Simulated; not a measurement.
Terminations of the (100) surface of rock-salt TaC, measured from the surface 'clean 1x1'. Atoms come from or go to: Al: fcc Al, B: alpha boron, C: graphite, Co: hcp Co, ferromagnetic, Hf: hcp Hf, Mg: hcp Mg, Mo: bcc Mo, N: ½ N2(g), Ni: fcc Ni, ferromagnetic, O: ½ O2(g), Ru: hcp Ru, Sc: hcp Sc, Ta: bcc Ta, Zr: hcp Zr. ΔE is the energy of forming the row's surface from that one (negative: more stable at these reservoirs); the vacuum level's shift is aligned on the shared bottom. No zero-point or thermal terms. These are constructed structures in small cells; real faces may alloy, dewet or reconstruct in larger ones, and not all known structures of the face are among them. Slabs of about 14 Å with all that they carry, Fermi-Dirac smearing of 0.1 eV. Bottom of the slabs: a bare face, its two planes held. Relaxed from the named starts with such symmetry as they have, on meshes of like density; energies extrapolated to zero smearing; no spin-orbit coupling, no U. Spin-polarised runs, if any, are marked in brackets, and their order is one that fits the cell; the others ran without spin. A dash marks a value that is undefined for that row (no clear gap, or no work function of a gapped slab) or was not read reliably on its mesh.

Method: PBE (plane waves to 420 eV, PAW).

```tsv
surface	atoms added per 1x1	ΔE per 1x1 (eV)	shift of the vacuum level (eV)	work function (eV)
a layer of Co, one atom over each Ta [spin, 1.8 μB a cell]	+1 Co	2.83	0.48	4.21
a layer of Mo, one atom over each Ta	+1 Mo	?	0.87	4.60
Al on half the Ta sites of the top plane, c(2x2)	+0.5 Al, -0.5 Ta	?	0.38	4.09
a layer of Ru, one atom over each Ta	+1 Ru	3.26	1.07	4.81
a layer of Ni, one atom over each C [spin start, no net moment]	+1 Ni	0.67	0.47	4.19
Sc on all Ta sites of the top plane	+1 Sc, -1 Ta	-0.13	-0.59	3.11
top plane replaced by RuO	-1 C, +1 O, +1 Ru, -1 Ta	?	-0.01	3.72
N on all C sites of the second plane	-1 C, +1 N	?	0.13	3.80
Hf on half the Ta sites of the top plane, c(2x2)	+0.5 Hf, -0.5 Ta	-0.36	-0.34	3.37
Zr on half the Ta sites of the top plane, c(2x2)	-0.5 Ta, +0.5 Zr	-0.33	-0.44	3.27
Mg on all Ta sites of the top plane	+1 Mg, -1 Ta	2.55	0.40	4.14
B on half the C sites of the top plane, c(2x2)	+0.5 B, -0.5 C	?	0.40	4.09
```

### Question
Fill in the missing entries.

### Answer

- a layer of Mo, one atom over each Ta, ΔE per 1x1 (eV): 4.21
- Al on half the Ta sites of the top plane, c(2x2), ΔE per 1x1 (eV): 1.06
- top plane replaced by RuO, ΔE per 1x1 (eV): 0.59
- N on all C sites of the second plane, ΔE per 1x1 (eV): -0.27
- B on half the C sites of the top plane, c(2x2), ΔE per 1x1 (eV): -0.03
